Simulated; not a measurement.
Take SnSe2 in the CdI2 type structure (space group P-3m1, No. 164; a = 3.794 Å, c = 5.744 Å; layered, stacked along the Cartesian z axis) as the base.

Modification: the layers are restacked (two layers a cell, second turned by 180° and not shifted, start P6_3/mmc; a/√3 is a third of the long diagonal of a hexagonal layer's cell, and shifts in brackets are in units of the in-plane vectors) and relaxed.

Levels (PAW): PBEsol-D3(BJ) (420 eV, without spin-orbit coupling); PBEsol+SOC (420 eV, spin-orbit coupling included).

The geometry is relaxed with PBEsol-D3(BJ).

| Property | Result |
|---|---|
| PBEsol-D3(BJ) band gap | 0.28 eV |
| PBEsol-D3(BJ) smallest direct gap | 0.67 eV |
| PBEsol-D3(BJ) gap character | indirect, Γ–M (25 % along) → M |

Q: How does going to PBEsol+SOC change the band gap, valence-band top at Γ, smallest direct gap and gap character?

A: The band gap shrinks by 0.045 eV, from 0.28 eV to 0.24 eV; the valence-band top at Γ (three highest Kramers pairs, from the VBM) amounts to 0.00, -0.14, -0.29 eV; the smallest direct gap drops by 0.057 eV, from 0.67 eV to 0.62 eV; the gap character (in this cell's own zone, which can be folded) goes from indirect, Γ–M (25 % along) → M to indirect, Γ → M.

Single points use the geometry relaxed with PBEsol-D3(BJ). Differences between runs with and without spin-orbit coupling are approximate. Whether these cells are dynamically stable was not tested. The runs without spin-orbit coupling are not spin-polarised. The zero or small gap of SnSe2 can change with the level of theory. Labels are those of the standard path for the cell's own space group.
